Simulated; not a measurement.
KMgF3, pressure series

Base system: KMgF3 in the cubic perovskite structure (space group Pm-3m, No. 221; a = 3.9913 Å).

Cell and atoms are relaxed at each pressure.

The values are results of PBEsol/PAW, without spin-orbit coupling, not measurements.

| case | density | width of the top valence band | band gap |
|---|---|---|---|
| base | 3.14 g/cm³ | 0.57 eV | 7.12 eV |
| pressure −2 GPa | 3.05 g/cm³ | 0.54 eV | 6.91 eV |
| pressure −1 GPa | 3.10 g/cm³ | 0.55 eV | 7.01 eV |
| pressure 0.3 GPa | 3.16 g/cm³ | 0.57 eV | 7.15 eV |
| pressure 0.7 GPa | 3.17 g/cm³ | 0.57 eV | 7.18 eV |
| pressure 1.5 GPa | 3.21 g/cm³ | 0.58 eV | 7.26 eV |
| pressure 3 GPa | 3.27 g/cm³ | 0.59 eV | 7.40 eV |
| pressure 5 GPa | 3.34 g/cm³ | 0.60 eV | 7.57 eV |
| pressure 7.5 GPa | [?] | [?] | [?] |
| pressure 10 GPa | 3.50 g/cm³ | 0.63 eV | 7.96 eV |

Problem. Complete the table.

Solution. 
- pressure 7.5 GPa, density: 3.42 g/cm³
- pressure 7.5 GPa, width of the top valence band: 0.62 eV
- pressure 7.5 GPa, band gap: 7.77 eV

Load acts through the strain it causes; cell and atoms are relaxed under it. Stability against distortions was not tested. No other phases were tried under pressure.
